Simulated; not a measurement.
KF (Pm-3m, No. 221, 2 atoms in the cell; start mp-8454; a measured phase of this formula has another space group) was calculated with PBEsol (PAW).

Run with plane-wave cutoff 520 eV, 10×10×10 k mesh, Fermi–Dirac smearing 0.01 eV, scalar-relativistic PAW data made under PBE.

Cell (relaxed with PBEsol):

KF has the cubic space group Pm-3m (No. 221), the CsCl type structure, Pearson symbol cP2. Lattice parameters: a = 3.176 Å, b = 3.176 Å, c = 3.176 Å, α = 90.00°, β = 90.00°, γ = 90.00°. K on 1a has 8 F at 2.751 Å (cubic). F on 1b has 8 K at 2.751 Å (cubic). (Neighbours: up to the widest gap in distance over summed covalent radii, below 1.35, at either atom; cation-cation and far metal-metal contacts left out.)

What does this level give for the band gap and smallest direct gap on the k points sampled?


* **band gap**: 6.66 eV (indirect)
* **smallest direct gap on the k points sampled**: 6.69 eV

Static lattice: no zero-point or thermal effects.

Computing time: very roughly 4 core-seconds.

A start named mp-… is a Materials Project structure, which need not be a measured phase.
